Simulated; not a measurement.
The structure below was relaxed with the program, r2SCAN, PAW, cutoff 500 eV, without spin-orbit coupling.

```
CELL_PARAMETERS angstrom
      5.70380     3.29309     1.16125
     -5.70380     3.29309     1.16125
      0.00000    -6.58618     1.16125
ATOMIC_POSITIONS crystal
  Li 0.50000 0.00000 0.00000
  K  0.50000 0.50000 0.50000
  Li 0.00000 0.50000 0.00000
  Li 0.00000 0.00000 0.50000
```

### Question
Find the space group and the Wyckoff positions.

### Answer
Space group R-3m, hexagonal axes (No. 166); a = b = 11.408 Å, c = 3.484 Å, α = β = 90.00°, γ = 120.00°

```
atom  site  symmetry       x       y       z
----  ----  --------  ------  ------  ------
Li      9d      .2/m  0.5000  0.5000  0.5000
K       3b       -3m  0.0000  0.0000  0.5000
```

### Question
Describe the coordination.

### Answer
The crystal has 12 atoms in its conventional cell. Cell: a = 11.408 Å, b = 11.408 Å, c = 3.484 Å, α = 90.00°, β = 90.00°, γ = 120.00°. Li sees 2 K at 3.492 Å and 2 K at 4.030 Å. K is surrounded by 2 K at 3.484 Å and 6 Li at 3.492 Å and 6 Li at 4.030 Å. (Neighbours: up to the widest gap in distance over summed covalent radii, below 1.35, at either atom.)

These are small ordered cells, not random alloys; other orderings at the same x differ. No phonon test of stability was made. The cell was made from Li by this change: x(K) = 0.25, 4 atoms, R-3m.
